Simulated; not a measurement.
**Input and output of a self-consistent single point for LaCu3Ni2 (P6/mmm, 6 atoms in the cell) (unnamed code)**

Level of theory: LDA (PW92), PAW files made with PBE (plane waves; the unnamed code).

Input as run:

Unnamed-code input:
```yaml
# LaCu3Ni2
crystal:
  lattice:
    - [4.992163, 0.000000, 0.000000]
    - [-2.496082, 4.323340, 0.000000]
    - [0.000000, 0.000000, 4.032929]
  atoms:
    - { symbol: La, position_ang: [0.000000, 0.000000, 0.000000] }
    - { symbol: Cu, position_ang: [2.496081, 0.000000, 2.016465] }
    - { symbol: Cu, position_ang: [1.248040, 2.161670, 2.016465] }
    - { symbol: Cu, position_ang: [-1.248041, 2.161670, 2.016465] }
    - { symbol: Ni, position_ang: [-0.000003, 2.882228, 0.000000] }
    - { symbol: Ni, position_ang: [2.496084, 1.441112, 0.000000] }
kpoints:
  mp_grid:
    grid: [7, 7, 8]
hamiltonian:
  xc: lda
  pseudopotentials:
    paw: { folder: ./paw }
    kind: paw
scf:
  occupations:
    method: fermi_dirac
    width: 0.1
output:
  forces: true
  eigenvalues: true
  stress: true
```

Log, with long lists cut:

```
WARN the atoms were moved onto the symmetric positions of the space group found under crystal.symmetry.tolerance 1.0e-5 (fractional …
WARN basis.ecutwfc = 420 eV, the default
Pseudopotentials: kind: paw
Pseudopotential: La, paw, valence charge 11
Pseudopotential: Cu, paw, valence charge 19
Pseudopotential: Ni, paw, valence charge 18
Crystal: 6 atoms, lattice volume = 87.042 Å³
Basis set: ecut = 420 eV, 1687 PW (Γ)
Bands: 63, of which v1, the nominal top of the filled ones, is band 52 counted from 1 (51 counted from 0)
Symmetry: 24 space group operations
Space group: P6/mmm (ITA 191), of the structure as read, at distance tolerance 4.4e-5 Å
k-points: 40 of 392
PAW frozen core: La, regenerated for the run's functional, and the local potential with it
PAW frozen core: Cu, regenerated for the run's functional, and the local potential with it
PAW frozen core: Ni, regenerated for the run's functional, and the local potential with it
Initial density: superposition of atomic densities (chi_scale 0.1, normalization cell, long waves kept (reshape's long-wave potential 0.00 eV rms))
Initial wavefunctions: pseudopotential atomic-orbital guess
Eigensolver: davidson
Functional: x = slater, c = lda
SCF iter   1: F=—  HF=-37322.521194 eV  |F-HF|=—  |Δ(HF+E_count)|=         —  Δρ=1.32e0  dr2=1.68e3  ethr=3.10e-3  ⟨swp⟩=3.9  Hψ=8937  notcnv=0
all-band conjugate gradients solve this SCF's bands
preconditioner: auto → Kerker (q_TF=auto, 2.810 Å⁻¹)
SCF iter   2: F=—  HF=-37296.559001 eV  |F-HF|=—  |Δ(HF+E_count)|=    2.60e1  Δρ=3.17e-1  dr2=1.13e2  ethr=3.10e-3  ⟨swp⟩=3.9  Hψ=6590  notcnv=0
SCF iter   3: F=—  HF=-37294.097409 eV  |F-HF|=—  |Δ(HF+E_count)|=    2.46e0  Δρ=1.95e-1  dr2=4.60e1  ethr=3.10e-3  ⟨swp⟩=2.0  Hψ=3078  notcnv=0
SCF iter   4: F=—  HF=-37293.427519 eV  |F-HF|=—  |Δ(HF+E_count)|=   6.70e-1  Δρ=1.58e-1  dr2=2.91e1  ethr=3.10e-3  ⟨swp⟩=2.2  Hψ=4106  notcnv=0
SCF iter   5: F=—  HF=-37293.093270 eV  |F-HF|=—  |Δ(HF+E_count)|=   3.34e-1  Δρ=1.26e-1  dr2=1.87e1  ethr=3.10e-3  ⟨swp⟩=4.5  Hψ=13284  notcnv=0  defer=124
automatic band count: the SCF goes on with 74 bands, as 63 were too few: the levels above may hold too much charge
SCF iter   6: F=—  HF=-37292.462771 eV  |F-HF|=—  |Δ(HF+E_count)|=   6.30e-1  Δρ=8.63e-2  dr2=8.62e0  ethr=3.10e-3  ⟨swp⟩=2.0  Hψ=3761  notcnv=0  defer=221
SCF iter   7: F=—  HF=-37292.237889 eV  |F-HF|=—  |Δ(HF+E_count)|=   2.25e-1  Δρ=6.71e-2  dr2=4.92e0  ethr=3.10e-3  ⟨swp⟩=2.0  Hψ=3025  notcnv=0  defer=221
SCF iter   8: F=—  HF=-37292.044982 eV  |F-HF|=—  |Δ(HF+E_count)|=   1.93e-1  Δρ=4.83e-2  dr2=2.72e0  ethr=3.10e-3  ⟨swp⟩=2.0  Hψ=3122  notcnv=0  defer=222
SCF iter   9: F=—  HF=-37291.811966 eV  |F-HF|=—  |Δ(HF+E_count)|=   2.33e-1  Δρ=2.94e-2  dr2=1.05e0  ethr=2.62e-3  ⟨swp⟩=2.0  Hψ=3351  notcnv=0  defer=224
SCF iter  10: F=—  HF=-37291.704201 eV  |F-HF|=—  |Δ(HF+E_count)|=   1.08e-1  Δρ=2.04e-2  dr2=4.85e-1  ethr=1.01e-3  ⟨swp⟩=2.0  Hψ=3857  notcnv=0  defer=229
SCF iter  11: F=—  HF=-37291.695242 eV  |F-HF|=—  |Δ(HF+E_count)|=   8.96e-3  Δρ=1.92e-2  dr2=4.34e-1  ethr=4.66e-4  ⟨swp⟩=2.0  Hψ=3025  notcnv=0  defer=228
   [... 2 lines left out ...]
SCF iter  14: F=—  HF=-37291.591727 eV  |F-HF|=—  |Δ(HF+E_count)|=   2.27e-2  Δρ=1.72e-3  dr2=3.08e-3  ethr=7.99e-5  ⟨swp⟩=2.6  Hψ=4787  notcnv=0  defer=228
SCF iter  15: F=—  HF=-37291.591346 eV  |F-HF|=—  |Δ(HF+E_count)|=   3.80e-4  Δρ=4.09e-4  dr2=2.59e-4  ethr=2.97e-6  ⟨swp⟩=2.2  Hψ=3733  notcnv=0  defer=228
SCF iter  16: F=—  HF=-37291.591271 eV  |F-HF|=—  |Δ(HF+E_count)|=   7.51e-5  Δρ=1.53e-4  dr2=1.75e-5  ethr=2.49e-7  ⟨swp⟩=2.0  Hψ=4261  notcnv=0  defer=228
SCF iter  17: F=—  HF=-37291.591268 eV  |F-HF|=—  |Δ(HF+E_count)|=   3.40e-6  Δρ=6.67e-5  dr2=4.88e-6  ethr=1.68e-8  ⟨swp⟩=2.5  Hψ=4768  notcnv=0  defer=228
SCF iter  18: F=—  HF=-37291.591267 eV  |F-HF|=—  |Δ(HF+E_count)|=   6.47e-7  Δρ=1.96e-5  dr2=3.41e-7  ethr=4.69e-9  ⟨swp⟩=2.0  Hψ=3522  notcnv=0  defer=228
SCF iter  19: F=-37291.591267 eV  HF=-37291.591267 eV  |F-HF|=2.91e-8  |Δ(HF+E_count)|=   6.27e-8  Δρ=6.44e-6  dr2=3.65e-8  ethr=9.62e-11  ⟨swp⟩=10.3  Hψ=14377  notcnv=0
SCF 1 converged in 19 iterations: F = -37291.591267 eV  dr2 = 3.65e-8
SCF converged after 19 iterations
Free energy (F): -37291.591267 eV
Harris-Foulkes:  -37291.591267 eV  (|F-HF|=2.91e-8)
Internal energy: -37291.515249 eV  (E = F + TS)
E sigma→0 (E₀):  -37291.553258 eV
Entropy (-TS):   -0.076018 eV (-12.670 meV/atom)
Fermi energy:    15.522606 eV
--- Per-component energies (eV) ---
  E_band       = -1789.569662
  E_kinetic    = 1665.547547
  E_local      = -23159.521408  (includes V_loc(G=0)·N_el)
  E_nonlocal   = 2542.084216
  E_hartree    = 10688.291272
  E_xc         = -575.344792
  E_vxc        = -706.945456  (∫ρ·V_xc dr)
  E_paw        = -13663.716939  (= ΣΔE_a)
  E_vpaw       = -3507.316368  (= ΣTr[D̂ρ^β])
  E_aug_tail   = 0.004406  (compensation charges beyond the density's cutoff)
  E_ewald      = -14791.398603
  E_core_change = 2.539051  (= ΣΔE_core)
  E_smearing   = -0.076018  (= −TS)
  E_closure    = -0.000000  (closes the sum)
  Σ components = -37291.591267   (vs F -37291.591267, Δ=0.00e0)
--- Forces (eV/Å), atoms counted from 1 ---
  atom   1  La     0.00000000     0.00000000     0.00000000
   [... zero for the other atoms too ...]
  max |Σ_I F_I| component: 9.25e-18 eV/Å
--- Stress (GPa, compression-positive) ---
       -6.009538       0.000000       0.000000
        0.000000      -6.009538       0.000000
        0.000000       0.000000      -6.023905
  P = ⅓ Tr σ = -6.0143 GPa (-60.143 kbar)
  The stress holds the Pulay correction. Without it, at fixed plane waves, as pw.x and ABINIT print it: P = -6.0726 GPa
--- Band table (eV; the first three rows and the last of 40) ---
  k-point 0: bands = ["-96.5144", "-96.5041", "-96.5041", "-86.4725", "-86.4704", "-54.3663", "-54.3429", "-54.3429", "-54.3234", "-54.3126", "-54.3126", "-54.2973", "-54.2688", "-54.2688", "-47.3784", "-47.3767", "-47.2864", "-47.2864", "-47.2710", [...]
  k-point 1: bands = ["-96.5144", "-96.5041", "-96.5041", "-86.4725", "-86.4704", "-54.3664", "-54.3429", "-54.3429", "-54.3233", "-54.3127", "-54.3127", "-54.2973", "-54.2689", "-54.2689", "-47.3786", "-47.3766", "-47.2864", "-47.2864", "-47.2710", [...]
  k-point 2: bands = ["-96.5144", "-96.5042", "-96.5042", "-86.4726", "-86.4704", "-54.3665", "-54.3429", "-54.3429", "-54.3231", "-54.3127", "-54.3127", "-54.2973", "-54.2688", "-54.2688", "-47.3790", "-47.3764", "-47.2863", "-47.2863", "-47.2711", [...]
  k-point 39: bands = ["-96.5103", "-96.5084", "-96.5042", "-86.4717", "-86.4713", "-54.3384", "-54.3353", "-54.3232", "-54.3188", "-54.3169", "-54.3129", "-54.3120", "-54.3007", "-54.2781", "-47.3781", "-47.3775", "-47.2875", "-47.2802", [...]
```

The run converged in 19 iterations.

The starting cell comes from a database of computed structures (which also holds hypothetical and non-ambient phases and stackings), without a prior relaxation at this level. Its lattice was rescaled by a random factor within 2.5 % of one. Spin polarisation is off. With a pressure of about -6 GPa the cell is away from its equilibrium volume at this level. The unnamed code's pressure includes its estimate of the finite-basis (Pulay) stress.
